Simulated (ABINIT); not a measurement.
## Several settings converged on P (Cmce, 4 atoms in the cell)

```
P
1.0
    1.64672    -5.21380     0.00000
    1.64672     5.21380     0.00000
    0.00000     0.00000     4.35810
P
4
Direct
  0.10170   0.89830   0.91940
  0.39830   0.60170   0.41940
  0.60170   0.39830   0.58060
  0.89830   0.10170   0.08060
```

Base method: PBE, norm-conserving pseudopotentials (PseudoDojo nc-sr-05 PBE standard) (plane waves; ABINIT 10.0.3).

Base settings: pseudos = [P.upf]; ecut = 22 Ha; occopt = 3; tsmear = 0.00183747 Ha; ngkpt = 5 5 3; nshiftk = 1; shiftk = 0 0 0; potentials = PseudoDojo nc-sr-05 PBE standard; nband = 15; kptopt = 1.

Core times come from one kind of shared machine, to one figure; runs under 30 s give none.

**Zone-centre phonons against the cutoff**

In this ladder: toldfe = default; prtwf = default; prtden = default; istwfk = *1; tolvrs1 = 1e-16; ndtset = 2; prtwf1 = 1; getwfk2 = 1; kptopt2 = 2.

The mesh stays at the base's 5 5 3, so the ladder's end is converged at best in this setting alone. The negative (imaginary) lowest optical frequencies are an artefact of this coarse mesh, not a sign of an unstable crystal: at 22 Ha, every mesh of the next ladder gives a real one.

Frequencies are those of the unrelaxed cell, without the LO-TO term of polar crystals.

Only quantities that move along the ladder and can be compared are tabulated.

```tsv
ecut	highest zone-centre frequency (cm⁻¹)	lowest optical frequency (cm⁻¹)	core time / last (rough)
11 Ha	461.3	-42.4	0.10
15 Ha	463.8	-29.1	0.3
22 Ha	462.5	-28.8	0.5
33 Ha	462.5	-28.6	1
```

Coarsest ecut that holds the lowest optical frequency within 2 cm⁻¹ of the last step, with all finer ones: 15 Ha, at about 0.3 of the last step's time; the step before is off by 14 cm⁻¹.

Coarsest ecut that holds the highest zone-centre frequency within 1 cm⁻¹ of the last step, with all finer ones: 22 Ha; the step before is off by 1.4 cm⁻¹.

**Zone-centre phonons against the mesh**

In this ladder: toldfe = default; prtwf = default; prtden = default; istwfk = *1; tolvrs1 = 1e-16; ndtset = 2; prtwf1 = 1; getwfk2 = 1; kptopt2 = 2.

Frequencies are those of the unrelaxed cell, without the LO-TO term of polar crystals.

Only quantities that move along the ladder and can be compared are tabulated.

| ngkpt | highest zone-centre frequency (cm⁻¹) | lowest optical frequency (cm⁻¹) | core time / last (rough) |
|---|---|---|---|
| 3 3 2 | 469.3 | 72.3 | 0.03 |
| 5 5 4 | 465.8 | 60.9 | 0.2 |
| 7 7 5 | 469.8 | 91.1 | 0.3 |
| 10 10 7 | 470.7 | 95.2 | 1 |

Coarsest ngkpt that holds the lowest optical frequency within 10 cm⁻¹ of the last step, with all finer ones: 7 7 5, at about 0.3 of the last step's time; the step before is off by 34 cm⁻¹.

Coarsest ngkpt that holds the highest zone-centre frequency within 2 cm⁻¹ of the last step, with all finer ones: 7 7 5, at about 0.3 of the last step's time; the step before is off by 5.0 cm⁻¹.

On the base run: the starting cell has typed, rounded lattice constants, without a prior relaxation at this level. Its lattice was rescaled by up to half a per cent. In the base run, with a pressure of about 4 GPa the cell is away from its equilibrium volume at this level. Without a gap this mesh is coarse (it stands for a supercell whose shortest vector is 13 Å).
